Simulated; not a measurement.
AlAs in the zinc blende type, held in plane at the (111) lattices named and relaxed along the normal. Left out are strains over 5 % and unequal in-plane strains.

Levels used, each named beside its values: PBE (plane waves to 420 eV, PAW); PBE with spin-orbit coupling (plane waves to 420 eV, PAW); HSE06 (plane waves to 420 eV, PAW); HSE06 with spin-orbit coupling (plane waves to 420 eV, PAW). Geometries and values that name no level are of the first. Values not marked SOC have no spin–orbit coupling; PBE gaps are too small against experiment. HSE06 ran on meshes of its own (6×6×2); its edges and gaps are taken over the mesh and over extra points off it, mostly where PBE has its edges.

| in-plane lattice of | in-plane strain (%) | strain along the normal (%) |
|---|---|---|
| GaP | -3.880 | 2.02 |
| AlP | -3.840 | 2.00 |
| GaAs | 0.3100 | -0.16 |
| Ge | 0.6000 | withheld |
| InP | 4.040 | -1.83 |

**Question.** Fit y = a + b x to the rows shown by least squares, with x the second column and y the third, and predict the withheld row.

**Answer.** The fit gives a = 0.095 and b = -0.490, with a root-mean-square miss of 0.061 on the rows shown. At x = 0.6000 it predicts -0.20; the run gives -0.28, a miss of +0.08.
